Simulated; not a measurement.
```xyz
96
Lattice="6.4363 0.0000 0.0000 -3.2181 5.5740 0.0000 0.0000 0.0000 30.7053" Properties=species:S:1:pos:R:3 pbc="T T T"
Ga     0.0000     1.8501     0.0523
Ga    -1.6159     4.6490     0.0523
Ga     3.2181     1.8580     0.0445
Ga     1.6159     4.6490     0.0523
N      0.0000     1.8549     2.0348
N     -1.6117     4.6465     2.0348
N      3.2181     1.8580     2.0298
N      1.6117     4.6465     2.0348
Ga     1.6098     0.9294     2.6709
Ga     0.0000     3.7160     2.6646
Ga     4.8265     0.9294     2.6709
Ga     3.2181     3.7152     2.6709
N      1.6096     0.9293     4.6539
N      0.0000     3.7160     4.6501
N      4.8267     0.9293     4.6539
N      3.2181     3.7154     4.6539
Ga     0.0000     1.8586     5.2887
Ga    -1.6086     4.6447     5.2887
Ga     3.2181     1.8580     5.2909
Ga     1.6086     4.6447     5.2887
N      0.0000     1.8582     7.2724
N     -1.6089     4.6449     7.2724
N      3.2181     1.8580     7.2739
N      1.6089     4.6449     7.2724
Ga     1.6088     0.9288     7.9091
Ga     0.0000     3.7160     7.9092
Ga     4.8275     0.9288     7.9091
Ga     3.2181     3.7163     7.9091
N      1.6087     0.9288     9.8926
N      0.0000     3.7160     9.8928
N      4.8276     0.9288     9.8926
N      3.2181     3.7164     9.8926
Ga     0.0000     1.8582    10.5292
Ga    -1.6089     4.6449    10.5292
Ga     3.2181     1.8580    10.5272
Ga     1.6089     4.6449    10.5292
N      0.0000     1.8584    12.5132
N     -1.6087     4.6448    12.5132
N      3.2181     1.8580    12.5095
N      1.6087     4.6448    12.5132
Ga     1.6102     0.9296    13.1504
Ga     0.0000     3.7160    13.1543
Ga     4.8261     0.9296    13.1504
Ga     3.2181     3.7147    13.1504
N      1.6110     0.9301    15.1381
N      0.0000     3.7160    15.1452
N      4.8253     0.9301    15.1381
N      3.2181     3.7138    15.1381
Al     0.0000     1.8546    15.6979
Al    -1.6120     4.6467    15.6979
Al     3.2181     1.8580    15.7045
Al     1.6120     4.6467    15.6979
N      0.0000     1.8158    17.6066
N     -1.6456     4.6661    17.6066
N      3.2181     1.8580    17.6221
N      1.6456     4.6661    17.6066
Al     1.6103     0.9297    18.1968
Ga     0.0000     3.7160    18.2046
Al     4.8260     0.9297    18.1968
Al     3.2181     3.7146    18.1968
N      1.6108     0.9300    20.1110
N      0.0000     3.7160    20.1764
N      4.8254     0.9300    20.1110
N      3.2181     3.7139    20.1110
Al     0.0000     1.8477    20.6946
Al    -1.6180     4.6502    20.6946
Al     3.2181     1.8580    20.6899
Al     1.6180     4.6502    20.6946
N      0.0000     1.8125    22.6020
N     -1.6485     4.6677    22.6020
N      3.2181     1.8580    22.6102
N      1.6485     4.6677    22.6020
Al     1.6112     0.9302    23.1909
Ga     0.0000     3.7160    23.1929
Al     4.8251     0.9302    23.1909
Al     3.2181     3.7135    23.1909
N      1.6117     0.9305    25.1048
N      0.0000     3.7160    25.1666
N      4.8246     0.9305    25.1048
N      3.2181     3.7129    25.1048
Al     0.0000     1.8482    25.6865
Al    -1.6176     4.6499    25.6865
Al     3.2181     1.8580    25.6855
Al     1.6176     4.6499    25.6865
N      0.0000     1.8128    27.5939
N     -1.6482     4.6676    27.5939
N      3.2181     1.8580    27.6057
N      1.6482     4.6676    27.5939
Al     1.6100     0.9295    28.1823
Ga     0.0000     3.7160    28.1837
Al     4.8263     0.9295    28.1823
Al     3.2181     3.7149    28.1823
N      1.6099     0.9295    30.0986
N      0.0000     3.7160    30.1544
N      4.8263     0.9295    30.0986
N      3.2181     3.7150    30.0986
```

Levels used, each named beside its values: PBE (plane waves to 420 eV, PAW); HSE06 (plane waves to 420 eV, PAW). Geometries and values that name no level are of the first. No spin–orbit coupling; PBE gaps are too small against experiment. Its k-point mesh 4×4×1, Fermi–Dirac width 0.01 eV. HSE06 ran on meshes of its own (9×9×4, 3×3×4); its edges and gaps are taken over the mesh and over extra points off it, mostly where PBE has its edges.

**Question.** This cell holds two materials in layers. Name them, and give its gap and band alignment.

**Answer.** A (0001) superlattice of 6 layers of GaN and 6 of Al0.875Ga0.125N (both in the wurtzite type), in-plane lattice that of GaN; the cell holds Ga27N48Al21 (the alloy is one fixed pattern in a 16-atom cell, repeated, and so ordered). Offsets are the edge of Al0.875Ga0.125N less that of GaN.
| Item | Value |
|---|---|
| PBE gap of the superlattice over the mesh and listed points off it | 1.94 eV |
| slope of the mean potential energy in GaN | -4.1 MV/cm × e |
| slope of the mean potential energy in Al0.875Ga0.125N | +4.5 MV/cm × e |
| valence offset, Al0.875Ga0.125N less GaN (PBE) | -0.22 eV |
| conduction offset, Al0.875Ga0.125N less GaN (PBE) | +1.29 eV |
| alignment (PBE) | type I (straddling) |
| valence offset, Al0.875Ga0.125N less GaN (HSE06 edges on the PBE line-up) | -0.29 eV |
| conduction offset, Al0.875Ga0.125N less GaN (HSE06 edges on the PBE line-up) | +1.30 eV |
| alignment (HSE06 edges on the PBE line-up) | type I (straddling) |
